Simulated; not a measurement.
Take Cu3Au in the Cu3Au type structure (space group Pm-3m, No. 221; a = 3.781 Å) as the base.

(Cell as relaxed with PBE.)

Levels (PAW): PBE (420 eV, no spin-orbit coupling); PBEsol (420 eV, no spin-orbit coupling).

Each level relaxes its own structure.

```csv
base,PBE,PBEsol
volume per atom,13.51 Å³,12.80 Å³
lattice parameter a,3.781 Å,3.713 Å
band gap,zero,zero
```

It is then changed as follows: a negative pressure, −1 GPa.

```tsv
quantity	PBE	PBEsol
shortest interatomic distance	2.680 Å	(withheld)
band gap	zero	(withheld)
```

**Question.** Given the PBE results, estimate those of PBEsol.

**Answer.** 
- shortest interatomic distance, PBEsol: 2.631 Å
- band gap, PBEsol: zero

PBE's shortest interatomic distance lies 0.049 Å above PBEsol's (1.8 %); the two agree on the band gap. Neither level is exact; PBEsol is the comparison here, not a measurement.

Load acts through the strain it causes; cell and atoms are relaxed under it. No phonon test of stability was made. The final runs are not spin-polarised.
